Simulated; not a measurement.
Surface energy of the (211) surface of fcc Al in its 1x1 cell, outermost plane spacing 0.83 Å in the ideal cut, worked from total energies, which count from the potentials' own zero.

Computed with PBE (plane waves to 420 eV, PAW).

Model: 13-atom slab, 9.9 Å thick at the start (thin: gaps and levels are the slab's own), 13x6x1 mesh, Fermi-Dirac 0.1 eV, dipole correction, all atoms relaxed; held to the start's symmetry, so lower structures may exist; no spin, no spin-orbit, no U.

```csv
quantity,value
"slab, Al13",-6985.1274 eV
"bulk cell, Al, on the slab's in-plane mesh",-537.5044 eV
area of one face,20.009 Å²
```

Question: What surface energy follows, as the mean over the slab's two faces?

Answer: the slab holds N = 13 bulk cells, so E(slab) − N·E(bulk) = 2.429 eV. Divided by 2A = 40.02 Å² this is 60.7 meV/Å², and with 1 eV/Å² = 16.02 J/m², γ = 0.97 J/m².
